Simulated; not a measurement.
For Y3Ge (model structure, started from the A15 type, Pm-3n, No. 223, 8 atoms in the cell), PBEsol (PAW) gives:

```
Item                       Value
------------------  ------------
lattice constant a       5.869 Å
bulk modulus            54.7 GPa
cohesive energy     4.81 eV/atom
```

### Question
What does r²SCAN (plane waves, PAW) give for the same quantities?

### Answer

- lattice constant a: 5.970 Å (increases by 1.7 %)
- bulk modulus: 52.2 GPa (decreases by 4.6 %)
- cohesive energy: 4.33 eV/atom (decreases by 0.48 eV/atom)

Changes are worked out from the printed values.

Unless a cell is named, each level is at its own relaxed cell (PBEsol 25.27, r²SCAN 26.60 Å³/atom).

The crystal itself was run without spin with PBEsol, r²SCAN; a magnetic state was not tried in these runs.

Caveats: cohesive energies depend on the state of the free atoms. With PBEsol the Y atom was started with a moment of 3 μB, whereas the real atom's ground state (4d¹5s²) has one unpaired electron, so the cohesive energy may be too high. The bulk modulus is −V dP/dV from two relaxed cells at ±2 % in volume (PBEsol, r²SCAN). The program's density-functional and Hartree–Fock values are scalar-relativistic unless marked +SOC, with PAW data made under PBE.

A model structure was made by putting elements into a prototype or built by hand; it is no filed structure, need not be a known phase, and can be a saddle point held by its symmetry.

The program is a first-principles code.
